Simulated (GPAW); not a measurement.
```yaml
crystal:
  lattice:
    - [4.43071, 0.00000, 0.00000]
    - [-2.21536, 3.83711, 0.00000]
    - [0.00000, 0.00000, 9.74559]
  atoms:
    - { symbol: Hg, position: [0.24155, 0.00000, 0.66667] }
    - { symbol: Hg, position: [0.00000, 0.24155, 0.33333] }
    - { symbol: Hg, position: [0.75845, 0.75845, 0.00000] }
    - { symbol: S, position: [0.54349, 0.00000, 0.16667] }
    - { symbol: S, position: [0.00000, 0.54349, 0.83333] }
    - { symbol: S, position: [0.45651, 0.45651, 0.50000] }
```

Computed with LDA (Perdew-Wang 92), GPAW PAW datasets LDA (gpaw-data 1.0.1) (plane waves; GPAW 25.7.0).

The set-up and first iterations of a GPAW log for HgS (P3_221, 6 atoms in the cell):

```
Input parameters:
  convergence: {bands: -4,
                density: 1e-05}
  kpts: {gamma: True,
         size: (5, 5, 2)}
  maxiter: 150
  mode: {ecut: 550,
         name: pw}
  nbands: -6
  occupations: {name: fermi-dirac,
                width: 0.0}
  symmetry: {symmorphic: False,
             tolerance: 0.0005}

species:
  Hg:
    name: Mercury
    Z: 80.0
    valence: 18
    core: 62
    charge: 0.0
    file: Hg.LDA.gz

    # Using partial waves for Hg as LCAO basis

  S:
    name: Sulfur
    Z: 16.0
    valence: 6
    core: 10
    charge: 0.0
    file: S.LDA.gz

    # Using partial waves for S as LCAO basis

Reference energy: -1631068.635068  # eV

Spin-paired calculation

Convergence criteria:
 Maximum [total energy] change in last 3 cyles: 0.0005 eV / valence electron
 Maximum integral of absolute [dens]ity change: 1e-05 electrons / valence electron
 Maximum integral of absolute [eigenst]ate change: 4e-08 eV^2 / valence electron
   [... lines left out ...]

Density mixing:
  Method: separate
  Backend: pulay
  Linear mixing parameter: 0.05
  old densities: 5
  Damping of long wavelength oscillations: 50

Hamiltonian:
  XC and Coulomb potentials evaluated on a 48*48*108 grid
  External potential:
    NoExternalPotential

Number of atoms: 6
Number of atomic orbitals: 48
Number of bands in calculation: 42
Number of valence electrons: 72
Bands to converge: 38

Density initialized from atomic densities
  42 bands from LCAO basis set

Atomic positions and initial magnetic moments

Positions:
   0 Hg     1.070238    0.000000    6.497063    ( 0.0000,  0.0000,  0.0000)
   1 Hg    -0.535119    0.926853    3.248527    ( 0.0000,  0.0000,  0.0000)
   2 Hg     1.680236    2.910254    0.000000    ( 0.0000,  0.0000,  0.0000)
   3 S      2.408047    0.000000    1.624268    ( 0.0000,  0.0000,  0.0000)
   4 S     -1.204023    2.085429    8.121322    ( 0.0000,  0.0000,  0.0000)
   5 S      1.011332    1.751678    4.872795    ( 0.0000,  0.0000,  0.0000)

Unit cell:
           periodic     x           y           z      points  spacing
  1. axis:    yes    4.430710    0.000000    0.000000    24     0.1599
  2. axis:    yes   -2.215355    3.837107    0.000000    24     0.1599
  3. axis:    yes    0.000000    0.000000    9.745590    54     0.1805

  Lengths:   4.430710   4.430710   9.745590
  Angles:   90.000000  90.000000 120.000003

Effective grid spacing dv^(1/3) = 0.1746
     iter     time        total  log10-change:
                         energy   eigst   dens
iter:   1 --:--:--   -21.238071   +0.02
iter:   2 --:--:--   -20.929196   -0.89  -1.28
iter:   3 --:--:--   -19.791738   -0.81  -1.32
iter:   4 --:--:--   -19.854922   -1.53  -1.64
iter:   5 --:--:--   -20.454203   -1.34  -1.70
iter:   6 --:--:--   -19.816706   -1.55  -1.74
iter:   7 --:--:--   -19.810228   -3.00  -2.43
iter:   8 --:--:--   -19.805992c  -3.58  -2.45
iter:   9 --:--:--   -19.811788c  -3.89  -2.65
iter:  10 --:--:--   -19.811129c  -4.64  -2.75
iter:  11 --:--:--   -19.817063c  -4.36  -2.77
iter:  12 --:--:--   -19.804188c  -3.49  -2.64
```

Q: How does the run end?

A: The run converged in 29 iterations. Its thresholds were met; that alone does not show that basis and mesh suffice. It ends on: free energy E − TS (from the program's reference atoms) -19.8036 eV; top of the valence band (on the code's own zero) 2.67 eV; gap on the k-point mesh 1.57 eV; pressure -4.87 GPa; largest force (vector length) 0.408 eV/Å. The log goes on:

```
   [... 6 lines left out ...]
iter:  19 --:--:--   -19.803602c  -6.77  -3.68
iter:  20 --:--:--   -19.803748c  -5.16  -3.75
iter:  21 --:--:--   -19.803597c  -5.18  -3.56
iter:  22 --:--:--   -19.803588c  -6.95  -4.23
iter:  23 --:--:--   -19.803588c  -8.01c -4.64
iter:  24 --:--:--   -19.803588c  -8.59c -4.66
iter:  25 --:--:--   -19.803588c  -7.96c -4.65
iter:  26 --:--:--   -19.803588c  -8.52c -4.72
iter:  27 --:--:--   -19.803588c  -8.42c -4.89
iter:  28 --:--:--   -19.803588c  -8.28c -4.96
iter:  29 --:--:--   -19.803588c  -9.11c -5.35c
Converged after 29 iterations.

Dipole moment: (0.000000, 0.000000, 0.000000) |e|*Ang

Energy contributions relative to reference atoms: (reference = -1631068.635068)

Kinetic:        +60.314335
Potential:      -50.781585
External:        +0.000000
XC:             -22.895860
Entropy (-ST):   +0.000000
Local:           -6.440478
SIC:             +0.000000
--------------------------
Free energy:    -19.803588
Extrapolated:   -19.803588

Showing only first 2 kpts
 Kpt  Band  Eigenvalues  Occupancy
  0    34      2.65450    2.00000
  0    35      2.65454    2.00000
  0    36      4.23631    0.00000
  0    37      5.93265    0.00000

  1    34      2.66558    2.00000
  1    35      2.66561    2.00000
  1    36      5.02199    0.00000
  1    37      5.02199    0.00000

Fermi level: 3.45096

Gap: 1.571 eV
Transition (v -> c):
  (s=0, k=1, n=35, [0.00, 0.00, 0.50]) -> (s=0, k=0, n=36, [0.00, 0.00, 0.00])
Direct/indirect transitions are different
Direct gap: 1.582 eV
   [... lines left out ...]
Energy (eV): -19.803588

Forces in eV/Ang:
  0 Hg   -0.02601    0.00000   -0.00000
  1 Hg    0.01300   -0.02252   -0.00000
  2 Hg    0.01300    0.02252    0.00000
  3 S     0.40829    0.00000   -0.00000
  4 S    -0.20415    0.35359   -0.00000
  5 S    -0.20415   -0.35359    0.00000

Stress tensor:
     0.028275    -0.000000     0.000000
    -0.000000     0.028275     0.000000
     0.000000     0.000000     0.034577
Stress (GPa, Voigt): [ 4.5301  4.5301  5.5398  0.      0.     -0.    ]
```

For comparison: a first run (DFT PBE, plane waves, GPAW PAW datasets PBE (gpaw-data 1.0.1)) was changed to give this one (xc: PBE → LDA; potentials: GPAW PAW datasets LDA (gpaw-data 1.0.1)), and from it to this one the pressure goes from -0.07 to -4.87 GPa, the largest force goes from 0.008 to 0.408 eV/Å and the gap on the mesh goes from 1.711 to 1.571 eV.

The starting cell comes from a database of computed structures (which also holds hypothetical and non-ambient phases and stackings), without a prior relaxation at this level. Spin-orbit coupling is off. With a pressure of about -5 GPa the cell is away from its equilibrium volume at this level.

The run was DFT LDA (Perdew-Wang 92), plane waves, GPAW PAW datasets LDA (gpaw-data 1.0.1). Main settings of its input:

- mode = pw
- ecut = 550 eV
- xc = LDA
- kpts = 5 5 2
- mesh shift (steps) = 0 0 0
- occupations.name = fermi-dirac
- occupations.width = 0 eV
- nbands = -6
- convergence.density = 1e-05 e/electron
- convergence.bands = -4
- symmetry.symmorphic = false
- symmetry.tolerance = 0.0005
